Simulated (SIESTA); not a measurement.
Worked example: relaxation of the atoms of TiPt (cubic B2 phase, Pm-3m, 2 atoms in the cell; the displaced start has P4mm symmetry) in SIESTA.

Method: SIESTA with LDA PW92, numerical atomic orbitals DZP, PseudoDojo LDA standard norm-conserving potentials (rewritten from UPF to PSML).

The change in words: one atom moved by 0.15 angstrom; MD.TypeOfRun: default → FIRE; MD.Steps: default → 40; MD.MaxForceTol: default → 0.001 eV/Ang. Reference geometry:
```
CELL_PARAMETERS angstrom
      3.19520     0.00000     0.00000
      0.00000     3.19520     0.00000
      0.00000     0.00000     3.19520
ATOMIC_POSITIONS crystal
  Ti 0.50000 0.50000 0.50000
  Pt 0.00000 0.00000 0.00000
```

Reference input (self-consistent single point, DFT, LDA PW92, numerical atomic orbitals DZP, PseudoDojo LDA standard norm-conserving potentials (rewritten from UPF to PSML)): XC.functional = LDA; XC.authors = PW92; potentials = PseudoDojo LDA standard; PAO.BasisSize = DZP; PAO.EnergyShift = 0.01 Ry; MeshCutoff = 300 Ry; kgrid.MonkhorstPack = 5 5 5; OccupationFunction = FD; ElectronicTemperature = 0.1 eV; MaxSCFIterations = 150; SCF.Mixer.Method = Pulay; SCF.Mixer.Weight = 0.2. This run's input differs from it in these lines:

```diff
@@ -18,3 +18,3 @@
 %block AtomicCoordinatesAndAtomicSpecies
-     1.597598000    1.597598000    1.597598000  1
+     1.597598000    1.597598000    1.747596476  1
      0.000000000    0.000000000    0.000000000  2
@@ -41,2 +41,5 @@
 Diag.ParallelOverK           true
+MD.TypeOfRun                 FIRE
+MD.Steps                     40
+MD.MaxForceTol               0.001 eV/Ang
 WriteForces                  true
```

Log, with long lists cut:

```
        iscf     Eharris(eV)        E_KS(eV)     FreeEng(eV)     dDmax    Ef(eV) dHmax(eV)
   scf:    1    -5072.401164    -5141.236220    -5141.356431  1.223554 -2.022522 28.785682
   scf:    2    -5131.296454    -5162.721556    -5162.773977  1.107430 -2.773662 15.400253
   scf:    3    -5172.864376    -5168.770003    -5168.834910  0.592589 -3.013454  8.002057
   scf:    4    -5119.474838    -5155.575286    -5155.741220  1.002013 -4.233017 15.941138
   scf:    5    -5156.942780    -5168.693710    -5168.759553  0.887351 -3.530330  6.267038
   [... 5 lines left out ...]
   scf:   11    -5170.620759    -5170.619544    -5170.750358  0.015742 -3.808963  0.073262
   scf:   12    -5170.618558    -5170.619172    -5170.750671  0.003255 -3.811004  0.004640
   scf:   13    -5170.619077    -5170.619125    -5170.750673  0.000225 -3.811135  0.000311
   scf:   14    -5170.619145    -5170.619135    -5170.750673  0.000054 -3.811130  0.000471
SCF Convergence by DM+H criterion
max |DM_out - DM_in|         :     0.0000544791
max |H_out - H_in|      (eV) :     0.0004710005
SCF cycle converged after 14 iterations

Using DM_out to compute the final energy and forces

siesta: E_KS(eV) =            -5170.6191

siesta: E_KS - E_eggbox =     -5170.6191

siesta: Atomic forces (eV/Ang):
     1   -0.000000   -0.000000   -0.309087
   [... lines left out ...]
outcell: Cell volume (Ang**3)        :     32.6206
        iscf     Eharris(eV)        E_KS(eV)     FreeEng(eV)     dDmax    Ef(eV) dHmax(eV)
siesta: FreeEng =     -5170.774074
siesta: Cell volume =         32.620643 Ang**3
siesta:        -153.34690151       -153.16219289  kBar
   [... lines left out ...]
               4px     3dxy    3dyz    3dz2    3dxz    3dx2-y2 3dxy    3dyz
               3dz2    3dxz    3dx2-y2
   1 11.834   1.927   0.684  -0.019   1.991   1.990   1.991   0.310   0.310
              0.310   0.506   0.506   0.423   0.506   0.423   0.013   0.013

             -0.031   0.013  -0.031

Species: Pt
Atom  Qatom  Qorb
               5s      6s      6s      5py     5pz     5px     6py     6pz
               6px     5dxy    5dyz    5dz2    5dxz    5dx2-y2 5dxy    5dyz
               5dz2    5dxz    5dx2-y2
   2 18.166   1.921   1.097  -0.239   1.988   1.988   1.988   0.317   0.317
              0.317   1.640   1.640   1.629   1.640   1.629   0.052   0.052

              0.070   0.052   0.070

mulliken: Qtot =       30.000

Mulliken Atomic Populations:
Atom #   charge [q] valence [e]  Species
     1     0.166363   11.833637  Ti
     2    -0.166363   18.166363  Pt
 Total     0.000000
```

The relaxation ended unconverged at its limit of 40 steps, with a largest force of 0.011 eV/Å against the tolerance of 0.001 eV/Å. The forces on the two atoms then summed to 0.007 eV/Å along z instead of zero. This is an error of the real-space mesh (egg-box effect), and it is larger than the tolerance asked for.

The starting cell comes from a database of computed structures (which also holds hypothetical and non-ambient phases and stackings), without a prior relaxation at this level. Its lattice was rescaled by up to half a per cent. For this run, on top of that: one atom moved by 0.15 angstrom. Values carry the incompleteness of an atom-centred basis.

Cost on one core of a shared machine: roughly 5 min.
